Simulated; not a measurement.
An input (PBE, spin-orbit coupling left out):

Input:
```yaml
crystal:
  lattice:
    - [5.3320968737, 0, 0]
    - [-1.7773656246, 5.0271491432, 0]
    - [0, 0, 19.3536388666]
  atoms:
    - { symbol: Cs, position: [0.25, 0.25, 0.3875240233] }
    - { symbol: Cs, position: [0.75, 0.75, 0.6124759767] }
basis: { ecutwfc: 420, ecutrho_ratio: 4, xc_grid: 2, fft_grid_basis: typed }
kpoints: { mp_grid: { grid: [9, 9, 1] } }
hamiltonian:
  xc: pbe
  dispersion: none
  pseudopotentials: { kind: paw }
scf: { occupations: { method: fermi_dirac, width: 0.05 }, convergence: { dr2_threshold: 0.0000000002 } }
relax: { f_tol: 0.01, max_steps: 50 }
output: { forces: true, stress: true }
checkpoint: { write: state.ck, write_every: 1000 }
```

Task: Which symmetry and how many k-points will the program report, and about how many plane waves at Γ?

Result: Space group Cmme (ITA 67) with 8 operations, k-points 25 of 81, and 10109 plane waves at Γ.

Stability against distortions was not tested. The cell was made from Cs in the bcc (W type) structure (space group Im-3m, No. 229) by this change: a free-standing slab of 2 layers (2 atoms, 1 a layer) is cut normal to [110], with 15 Å of vacuum and the in-plane cell held at bulk.
